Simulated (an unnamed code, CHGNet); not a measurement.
For GaSe (P-6m2, No. 187), the machine-learned potential CHGNet-r²SCAN (trained on r²SCAN data) gives:

| Item | Value |
|---|---|
| lattice parameter a | 3.779 Å |
| c axis length | 15.978 Å |

Q: What does r²SCAN (unnamed code, PAW) give for the same quantities?

A: 
- lattice constant a: 3.773 Å (shrinks by 0.2 %)
- lattice parameter c: 16.663 Å (rises by 4.3 %)

Changes are worked out from the printed values.

Unless a cell is named, each level is at its own relaxed cell (CHGNet-r²SCAN 24.71, r²SCAN 25.67 Å³/atom).

Caveats: the cell comes from a level without a dispersion term, which matters for the spacing of layers, chains or molecules (r²SCAN). The unnamed code's density-functional and Hartree–Fock values are scalar-relativistic unless marked +SOC, with PAW data made under PBE.
